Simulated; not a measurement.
SrO under load (space group R-3m), PBE, rigid bands run with an electronic-structure code. Condition of this run: biaxial stress in (111) of 3.6 GPa (compression positive) (the target of the relaxation). Band gap 3.26 eV, N_c = 3.22e19 cm⁻³ and N_v = 1.85e20 cm⁻³ at 300 K, conductivity masses of 0.511 mₑ (electrons) and 1.45 mₑ (holes). Take k_BT = 0.02585 eV.

Question: A film of it is 2 nm thick. Estimate the confinement energies in an infinite well.

Answer: ħ²π²/(2m t²) = 0.376 eV·nm²/(m/mₑ × t²) gives 184 meV for electrons and 64.8 meV for holes, so the gap would widen to about 3.51 eV. Finite barriers and nonparabolic bands lower this, and with several valleys or bands the heaviest mass along the normal sets the lowest level, not this average.

Question: What thermal injection velocity √(2k_BT/πm) limits a ballistic channel?

Answer: 7.53e6 cm/s for electrons and 4.47e6 cm/s for holes, a ratio of √(m_h/m_e) = 1.68, for dilute carriers.

Question: Find the intrinsic carrier density and the intrinsic Fermi level.

Answer: n_i = √(N_c N_v) exp(−E_g/2k_BT) = 7.72e19 × exp(−63.05) = 3.2e-8 cm⁻³. The level lies (k_BT/2) ln(N_v/N_c) = 23 meV from mid-gap (positive towards the conduction band). Each 0.1 eV added to the gap lowers n_i by a factor of 6.9.

Rigid bands with the computed gap; masses take one relaxation time for all states. Spin-orbit coupling is left out; where it splits the top of the valence band, N_v and the p-type Seebeck coefficient come out somewhat high without it. Geometry: cell and atoms relaxed with PBEsol.
